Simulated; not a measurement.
```
CELL_PARAMETERS angstrom
     19.50000     0.00000     0.00000
      0.00000    19.50000     0.00000
      0.00000     0.00000     4.13799
ATOMIC_POSITIONS crystal
  Al 0.30637 0.50000 0.00000
  Al 0.40030 0.40030 0.00000
  Al 0.39630 0.50000 0.50000
  Al 0.40030 0.59970 0.00000
  Al 0.50000 0.30637 0.00000
  Al 0.50000 0.39630 0.50000
  Al 0.50000 0.50000 0.00000
  Al 0.50000 0.60370 0.50000
  Al 0.50000 0.69363 0.00000
  Al 0.59970 0.40030 0.00000
  Al 0.60370 0.50000 0.50000
  Al 0.59970 0.59970 0.00000
  Al 0.69363 0.50000 0.00000
```

Method: PBE (plane waves to 420 eV, PAW). Mesh 1×1×16. No spin polarisation. One-dimensional cell, images about 11 Å apart. A model structure. Only distortions within the start's symmetry and period were free.

**Question.** Say what this body is, and give its properties.

**Answer.** Bare Al wire along [100], 13 atoms a period. An idealised model, cut from the bulk lattice.
- largest distance between nuclei across the axis = 7.55 Å
- energy over the bulk Al = +587 meV/atom
- PBE gap = none (under 0.01 eV)
- work function (PBE) = 4.14 eV
